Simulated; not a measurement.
# ZnSiP2: stress against strain

ZnSiP2 (chalcopyrite, I-42d, 19.341 Å³/atom and stress up to 0.01 GPa in the relaxed cell, c along z) under a strain ε along c (axis z), the other axes held. PBE in a plane-wave DFT program (PAW, default set), 420 eV, 9×9×9 Γ-centred mesh, Fermi-Dirac smearing 0.05 eV; ions are relaxed, or left where forces stay under 0.02 eV/Å, within the symmetry of each cell. Stress is positive for a compressed cell.

Here s stands for strain and y for stress zz.

| strain (%) | stress zz (GPa) |
|---|---|
| -3.00 | ? |
| -1.50 | 2.03 |
| -0.75 | 1.01 |
| 0.00 | 0.00 |
| 0.75 | -0.99 |
| 1.50 | -1.96 |

Fit y of the 5 rows that show it with a straight line. Means: s 0, y 0.018. About the means, the sum of products is -7.4850 and the sum of squares of s is 5.6250; the slope is their ratio. Least squares gives y = 0.018 - 1.3307·s. Residuals (row less fit): 0.016, -0.006, -0.018, -0.010, 0.018; standard error 0.019 (degrees of freedom: 3). The slope gives the elastic constant C33 = 133.1 ± 0.8 GPa (± standard error of the fit, which holds the terms cut off).

What does the fit predict for y at s = -3.00, and how far is the calculated value from it?

y = 0.018 - 1.3307 × (-3.00) = 4.010 GPa. The calculation gives 4.11 GPa, 0.100 GPa above the prediction (1.6 % of the range of y in the table). The row lies outside the fitted rows, so this is an extrapolation. From the scatter of the fitted rows alone, a prediction at this place has a standard error of 0.031 GPa, so the miss is 3.2 times that.

A polynomial of degree 2 through the 8 other runs of the series gives 4.12 there, so most of the miss is curvature that the fit leaves out. Rows are the converged runs of the series near zero and its far end; series whose fitted rows scatter by over a few per cent of the range, as at a crossing or softening among them, aren't shown in this form, nor equations of state whose B0' disagrees with the runs' pressures. Most that stay on the fit to the last digits aren't either.
